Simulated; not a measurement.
Pt on monolayer 1H WS2, one in a 3x3 cell, energies for each (79.2 Å²). Energies are against an atom of fcc Pt, without zero-point or thermal terms; each row is named by its start.

Host crystal: monolayer 1H WS2, with a band gap (PBE, scalar-relativistic without spin-orbit coupling).

Level of theory: PBE (plane waves to 420 eV, PAW).

Question: Which site binds most strongly?
A. hollow S-S-S
B. over W at depth 1.6 Å
C. top S

Answer: B, over W at depth 1.6 Å. Adsorption energies: over W at depth 1.6 Å 2.99 eV; top S 3.24 eV; hollow S-S-S 3.54 eV.
